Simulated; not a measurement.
Take ZnGeP$_{2}$ in the chalcopyrite structure (space group I-42d, No. 122; a = 5.500 Å, c = 10.844 Å) as the base.

Structures relaxed with PBE, no spin-orbit coupling.

Base:

Simulated powder pattern, Cu Kα1, λ = 1.54056 Å (kinematic, ideal powder, no thermal factors, no anomalous dispersion; the 10 strongest lines at most, above 2 %, up to 2θ = 90°):

```
2θ (°)  I/Imax (%)    hkl
------  ----------  -----
28.22          100  (112)
32.53          9.7  (200)
46.67           21  (220)
47.03           40  (204)
55.44           29  (312)
56.06           14  (116)
68.14          6.3  (400)
75.85           11  (316)
86.91           13  (424)
87.69          6.4  (228)
```

Perturbation: full substitution Ge → Sn; the structure is relaxed again.

After the change:

Simulated powder pattern, Cu Kα1, λ = 1.54056 Å (kinematic, ideal powder, no thermal factors, no anomalous dispersion; the 10 strongest lines at most, above 2 %, up to 2θ = 90°):

```csv
2θ (°),I/Imax (%),hkl
27.04,100,(112)
31.26,7.0,(004)
31.35,14,(200)
44.86,38,(204)
44.92,19,(220)
53.11,15,(116)
53.22,29,(312)
72.04,11,(316)
82.82,12,(424)
89.14,6.5,(512)
```

The indices refer to each structure's own conventional cell; one index is shown for lines that coincide.

Stability against distortions was not tested.
